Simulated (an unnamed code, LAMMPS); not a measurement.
## Σ57 (558) [1-10] symmetric tilt, annealed from start 2, in Si (diamond structure)

Cell 41.30 × 15.47 × 26.21 Å, Si816, 816 atoms. Prepared with modified Tersoff potential of Kumagai et al. (Si.tersoff.mod) (LAMMPS): 40 ps at 1250 K, cooling over 40 ps and minimisation with the cell free along the normal, at the potential's lattice parameter; then scaled to the PBE one. 

Computed with PBE, support functions at accuracy medium on the grid of 420 eV (PAW; the unnamed code).

Basis: localised support functions (accuracy medium) on a full density matrix. k-points: zone centre alone; occupations: Fermi-Dirac, 0.020 eV; spin polarisation not allowed. No spin-orbit coupling.

```yaml
energy over the perfect crystal(s), per atom: 76 meV/atom
boundary energy (mean of two; the reference samples k-space alike but not identically): 0.78 J/m²
electronic_character_of_the_cell: no gap resolved at this smearing
coordination (neighbours within 2.822 Å): 0.1 % 3-fold, 96.8 % 4-fold, 3.1 % 5-fold
Si-Si bonds, mean ± spread: 2.377 ± 0.049 Å
bond angles, mean ± spread: 109.1° ± 8.3°
pressure: 0.08 GPa
cost_of_the_final_run: roughly 50 core-minutes, 15 SCF iterations, 17 GiB
```
